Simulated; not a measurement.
A computed series for Cu3N: pressure series

Take Cu₃N (space group Pm-3m, No. 221) as the base.

```yaml
crystal:
  lattice:
    - [3.78721, 0.00000, 0.00000]
    - [0.00000, 3.78721, 0.00000]
    - [0.00000, 0.00000, 3.78721]
  atoms:
    - { symbol: N, position: [0.00000, 0.00000, 0.00000] }
    - { symbol: Cu, position: [0.50000, 0.00000, 0.00000] }
    - { symbol: Cu, position: [0.00000, 0.00000, 0.50000] }
    - { symbol: Cu, position: [0.00000, 0.50000, 0.00000] }
```

Cell and atoms are relaxed at each pressure.

The values are results of r2SCAN (PAW, no spin-orbit coupling), not measurements.

```tsv
pressure (GPa)	volume per atom (Å³/atom)
-2	13.799
-1	13.686
0	13.580
0.9	13.487
9	12.782
15	12.367
22.5	?
30	11.568
```

Problem. Fit the third-order Birch–Murnaghan form P(V) = (3B₀/2)[(V₀/V)^(7/3) − (V₀/V)^(5/3)]·[1 + (3/4)(B₀′ − 4)((V₀/V)^(2/3) − 1)] (squares taken in P) to the rows shown and predict the withheld row.

Solution. Least squares on the printed values gives V₀ = 13.579 Å³/atom, B₀ = 129 GPa, B₀′ = 4.6; this predicts 11.934 Å³/atom, and the run gives 11.933 Å³/atom, in agreement.

A case with no gap was solved on a k-mesh chosen for an insulator, which is coarse for it. Load acts through the strain it causes; cell and atoms are relaxed under it. No phonon test of stability was made. Competing high-pressure phases were not computed. The final runs are not spin-polarised.
